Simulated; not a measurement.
We consider cubic perovskite BaHfO3, described by PBE0 (PAW).

Run with plane-wave cutoff 460 eV, 6×6×6 k mesh, Fermi–Dirac smearing 0.01 eV, scalar-relativistic PAW data made under PBE.

Computed points:

| V (Å³/atom) | E − E_lowest (meV/atom) |
|---|---|
| 13.823 | 21.40 |
| 14.187 | 5.12 |
| 14.586 | 0.00 |
| 14.915 | 4.50 |
| 15.278 | 17.56 |

**Question.** Fit the third-order Birch–Murnaghan equation and give B0 and B′.

**Answer.** V0 = 14.554 Å³/atom, B0 = 171 GPa, B′ = 4.3 (fit to the energies at full precision).

Measured, for comparison: equilibrium volume per atom 14.51 Å³/atom (room temperature, not corrected to a static lattice; as tabulated in Zhao et al. (2008), arXiv:0809.3506). Computed less measured: equilibrium volume per atom +0.3 %.

Note: the relaxation could not lower the start's symmetry, so the cell can be a saddle point above a distorted one.

Spin–orbit coupling is not included.

Computed values are for the static lattice.

Cost on a shared machine: about 21 core-minutes (a rough figure).
